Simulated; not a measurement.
Junctions of SrTiO3 and SrZrO3 (001), cubic perovskite type (SrZrO3 held in this type, which need not be the stable form; untilted and non-polar, as the cell's symmetry holds it, where a distortion can lie lower), 4/4 superlattices on the lattice of SrTiO3 with an added in-plane strain; offsets are SrZrO3 less SrTiO3, HSE06 edges on the PBE line-up. Strains without a usable line-up are left out.

Values marked by level come from PBE (plane waves to 420 eV, PAW); HSE06 (plane waves to 420 eV, PAW). Geometries and values that name no level are of the first. Spin–orbit coupling is left out; the runs are not spin-polarised; PBE gaps are too small against experiment. HSE06 ran on meshes of its own (5×5×5); its edges and gaps are taken over the mesh and over extra points off it, mostly where PBE has its edges.

```json
[
 {"lattice": "SrTiO3", "added strain (%)": "-2", "valence offset (eV)": "-0.09"},
 {"lattice": "SrTiO3", "added strain (%)": "-1", "valence offset (eV)": "withheld"},
 {"lattice": "SrTiO3", "added strain (%)": "0", "valence offset (eV)": "-0.13"},
 {"lattice": "SrTiO3", "added strain (%)": "1", "valence offset (eV)": "-0.15"},
 {"lattice": "SrTiO3", "added strain (%)": "2", "valence offset (eV)": "-0.18"},
 {"lattice": "SrTiO3", "added strain (%)": "3", "valence offset (eV)": "-0.19"}
]
```

Task: Fit y = a + b x to the rows shown by least squares, with x the second column and y the third, and predict the withheld row.

Result: The fit gives a = -0.131 and b = -0.0208, with a root-mean-square miss of 0.004 on the rows shown. At x = -1 it predicts -0.11; the run gives -0.12, a miss of +0.01.
